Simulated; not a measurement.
This concerns the formation energy of K4C23 (Pm-3n) from the elements. Reaction: 4 K (bcc) + 23 C (graphite) → K4C23 (Pm-3n). The sign is products less reactants. The value is per atom of the solid.

K4C23 (Pm-3n), 54 atoms in the cell; this is a structure built by hand that this text hasn't matched to a measured one, k-point mesh 5×5×5 on the run's own vectors.
```
CELL_PARAMETERS angstrom
      7.26577     0.00000     0.00000
      0.00000     7.26577     0.00000
      0.00000     0.00000     7.26577
ATOMIC_POSITIONS crystal
  C  0.25000 0.00000 0.50000
  C  0.75000 0.00000 0.50000
  C  0.50000 0.25000 0.00000
  C  0.50000 0.75000 0.00000
  C  0.00000 0.50000 0.25000
  C  0.00000 0.50000 0.75000
  C  0.18823 0.18823 0.18823
  C  0.81177 0.81177 0.18823
  C  0.81177 0.18823 0.81177
  C  0.18823 0.81177 0.81177
  C  0.68823 0.68823 0.31177
  C  0.31177 0.31177 0.31177
  C  0.68823 0.31177 0.68823
  C  0.31177 0.68823 0.68823
  C  0.81177 0.81177 0.81177
  C  0.18823 0.18823 0.81177
  C  0.18823 0.81177 0.18823
  C  0.81177 0.18823 0.18823
  C  0.31177 0.31177 0.68823
  C  0.68823 0.68823 0.68823
  C  0.31177 0.68823 0.31177
  C  0.68823 0.31177 0.31177
  C  0.00000 0.30050 0.15159
  C  0.00000 0.69950 0.15159
  C  0.00000 0.30050 0.84841
  C  0.00000 0.69950 0.84841
  C  0.15159 0.00000 0.30050
  C  0.15159 0.00000 0.69950
  C  0.84841 0.00000 0.30050
  C  0.84841 0.00000 0.69950
  C  0.30050 0.15159 0.00000
  C  0.69950 0.15159 0.00000
  C  0.30050 0.84841 0.00000
  C  0.69950 0.84841 0.00000
  C  0.80050 0.50000 0.34841
  C  0.19950 0.50000 0.34841
  C  0.80050 0.50000 0.65159
  C  0.19950 0.50000 0.65159
  C  0.50000 0.65159 0.19950
  C  0.50000 0.65159 0.80050
  C  0.50000 0.34841 0.19950
  C  0.50000 0.34841 0.80050
  C  0.65159 0.80050 0.50000
  C  0.65159 0.19950 0.50000
  C  0.34841 0.80050 0.50000
  C  0.34841 0.19950 0.50000
  K  0.00000 0.00000 0.00000
  K  0.50000 0.50000 0.50000
  K  0.25000 0.50000 0.00000
  K  0.75000 0.50000 0.00000
  K  0.00000 0.25000 0.50000
  K  0.00000 0.75000 0.50000
  K  0.50000 0.00000 0.25000
  K  0.50000 0.00000 0.75000
```

K (bcc, Im-3m), 1 atom in the cell, k-point mesh 16×16×16 on the run's own vectors. Conventional cell: a = b = c = 5.1737 Å, α = β = γ = 90.00°.

C (graphite, P6₃/mmc), 4 atoms in the cell, k-point mesh 18×18×6 on the run's own vectors. Conventional cell: a = 2.465 Å, b = 2.465 Å, c = 6.742 Å, α = 90.00°, β = 90.00°, γ = 120.00°.

All numbers come from an electronic-structure code, plane waves with PAW, the program's default PAW set, cutoff 420 eV, 500 eV for r2SCAN. The structures are at rest with PBE+D3(BJ); other levels are single points on them. Neutral cells; Fermi-Dirac smearing of at most 0.10 eV in the solids, energies taken to zero width. The lattices are those relaxed with PBE+D3(BJ), so at other levels the solids can be strained, which adds to the spread. Larger cells are relaxed from a start prepared with the learned potential CHGNet, on a coarser mesh till forces fall under 0.03 eV/Å, which some starts already meet. A dispersion term (D3(BJ), or D4 for r2SCAN) was computed beside these levels and is taken off wherever the name lacks it. Nuclei at rest; no vibrational terms. Cells are local rest points, mostly with their start's symmetry.

Question: What is the computed value (r2SCAN)?

Answer: 1.14 eV/atom, for 4 K (bcc) + 23 C (graphite) → K4C23 (Pm-3n).

Question: What do the other levels give, and how wide is the spread?

Answer: 
```tsv
Method	value (eV/atom)	less r2SCAN
PBE	1.14	0.00
PBE+D3(BJ)	1.06	-0.08
```

The levels shown span 0.08 eV/atom, from PBE+D3(BJ) (1.06) to PBE (1.14).
